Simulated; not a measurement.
A structure of WSe2 on WSe2 on WSe2 (WSe2 trigonal-prismatic (1H); facing Se atop Se, which symmetry holds and which is mostly a maximum against sliding) off equilibrium:

```xyz
9
Lattice="3.2855 0.0000 0.0000 -1.6427 2.8453 0.0000 0.0000 0.0000 34.2800" Properties=species:S:1:pos:R:3 pbc="T T T"
Se     1.6427     0.9484     9.0000
W      0.0000     1.8969    10.6800
Se     1.6427     0.9484    12.3600
Se     1.6427     0.9484    15.4600
W      0.0000     1.8969    17.1400
Se     1.6427     0.9484    18.8200
Se     1.6427     0.9484    21.9200
W      0.0000     1.8969    23.6000
Se     1.6427     0.9484    25.2800
```

These are PBE+D3(BJ) (plane waves to 420 eV, PAW) values and carry that method's errors. Scalar-relativistic, without spin–orbit coupling. Its k-point mesh 12×12×1, Fermi–Dirac width 0.01 eV. A dipole correction is on.

Task: What forces act on the atoms (eV/Å, in the order given)?

Result: 
| atom | Fx | Fy | Fz |
|---|---|---|---|
| Se1 | 0.000 | 0.000 | -0.083 |
| W2 | 0.000 | 0.000 | -0.072 |
| Se3 | 0.000 | 0.000 | -0.503 |
| Se4 | 0.000 | 0.000 | 0.507 |
| W5 | 0.000 | 0.000 | 0.000 |
| Se6 | 0.000 | 0.000 | -0.507 |
| Se7 | 0.000 | 0.000 | 0.503 |
| W8 | 0.000 | 0.000 | 0.072 |
| Se9 | 0.000 | 0.000 | 0.083 |
